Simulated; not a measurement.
The starting structures come from a database of crystals and need not be the phases stable at ambient conditions.

By PBEsol, the system below comes out a metal.

A figure of merit of an interconnect metal is its ballistic conductance per area.

Data:

```
CELL_PARAMETERS angstrom
      3.22394     0.00000     0.00000
      0.00000     3.22394     0.00000
      0.00000     0.00000     3.12722
ATOMIC_POSITIONS crystal
  Al 0.00000 0.00000 0.00000
  Au 0.50000 0.50000 0.50000
```

Space group of this cell: P4/mmm. The cell is strained (lengths along the current scaled by 0.97, ions clamped); by PBEsol its mean pressure is -1.6 GPa.

The current flows along the normal of the first two printed cell vectors, the (001) (indices of the unstrained crystal) plane of the conventional cell. No spin-orbit coupling; the value is a mean over 0.1 eV about the Fermi level.

Question: State the ballistic conductance per area according to PBEsol.

Answer: 0.86 × 10¹⁵ S/m² for both spins.
